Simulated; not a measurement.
# Amorphous carbon (C₁₀₀)

Preparation: random packing, a CHGNet melt and quench, and a DFT relaxation. The hot cell started wider than the set density and was brought back towards it in steps. It is the lowest in DFT energy of 2 quenches. It is a model cell: composition and starting density were chosen by hand, and all elements were melted together. The geometry includes D3(BJ) dispersion.

Methods: PBE-D3(BJ), scalar-relativistic without spin-orbit coupling; r2SCAN, scalar-relativistic without spin-orbit coupling. Geometry, pressure, stress and energy are those of the PBE run. Its sampling: a 2×2×2 Γ-centred mesh; Fermi-Dirac width 0.05 eV; no spin polarisation. Other functionals are single points at the zone centre (r2SCAN at 500 eV), free to take moments where seeds were set. So small a spacing is near the smearing width and the bands' dispersion over the mesh, so it is a value of this cell and mesh.

- Number of atoms in the cell = 100
- Density (volume relaxed, with D3(BJ)) = 2.10 g/cm³
- Volume per atom = 9.51 Å³
- Pressure on a 2×2×2 Γ-centred mesh = 0.06 GPa
- Largest force and stress component on that mesh (the relaxation ran on one k-point at (1/4, 1/4, 1/4)) = 0.22 eV/Å and 5.0 GPa
- Energy relative to graphite (lowest mix at this level among the phases computed, not always the ambient ones) = 0.684 eV/atom
- Gap on a 2×2×2 Γ-centred mesh (PBE) = 0.18 eV
- Gap at the zone centre (PBE) = 0.30 eV
- Level spacing at the Fermi energy at the zone centre (r2SCAN, a state with unpaired spins) = 0.48 eV

Neighbours within C-C 1.82 Å count as bonded.

```json
{
 "Mean coordination of C": "3.04 (5 with 2, 86 with 3, 9 with 4)",
 "Mean C-C bond": "1.457 Å (spread 0.083 Å, 152 counted)",
 "Bond angle at C": "mean 118.1°, spread 12.0°"
}
```

Its density started from a set value of 2.12 g/cm³. The quench (nominally 820 K/ps over its main leg) was far faster than any real one, so the model tends to hold more defects than a real film. Values belong to this one cell and scatter from quench to quench. The volume was free in the relaxation, at fixed shape. Stress components on the final sampling reach 5.0 GPa. On a 2×2×2 Γ-centred mesh force components of up to 0.22 eV/Å stay, since the relaxation ran on one k-point at (1/4, 1/4, 1/4).
